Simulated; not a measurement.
## NaWO3: pressure series

The reference is NaWO3 in the cubic perovskite structure (space group Pm-3m, No. 221; a = 3.875 Å).

Cell and atoms are relaxed at each pressure.

Method: PBEsol, spin-orbit coupling left out.

```json
[
 {"pressure (GPa)": "-2", "volume per atom (Å³/atom)": "11.740"},
 {"pressure (GPa)": "-1", "volume per atom (Å³/atom)": "11.687"},
 {"pressure (GPa)": "0", "volume per atom (Å³/atom)": "11.634"},
 {"pressure (GPa)": "0.3", "volume per atom (Å³/atom)": "?"},
 {"pressure (GPa)": "0.7", "volume per atom (Å³/atom)": "11.599"},
 {"pressure (GPa)": "1.5", "volume per atom (Å³/atom)": "11.558"},
 {"pressure (GPa)": "3", "volume per atom (Å³/atom)": "11.484"},
 {"pressure (GPa)": "7.5", "volume per atom (Å³/atom)": "11.278"},
 {"pressure (GPa)": "10", "volume per atom (Å³/atom)": "11.171"}
]
```

Fit the third-order Birch–Murnaghan form P(V) = (3B₀/2)[(V₀/V)^(7/3) − (V₀/V)^(5/3)]·[1 + (3/4)(B₀′ − 4)((V₀/V)^(2/3) − 1)] (squares taken in P) to the rows shown and predict the withheld row.

Least squares on the printed values gives V₀ = 11.634 Å³/atom, B₀ = 225 GPa, B₀′ = 4.4; this predicts 11.619 Å³/atom, and the run gives 11.619 Å³/atom, in agreement.

Load acts through the strain it causes; cell and atoms are relaxed under it. Whether these cells are dynamically stable was not tested. Competing high-pressure phases were not computed. No Hubbard U is applied, and correlation can decide whether such a compound is a metal. The final runs are not spin-polarised. An odd electron count without spin: NaWO3. Many cubic perovskites are stable only at high temperature; tilts and polar distortions were not tested.
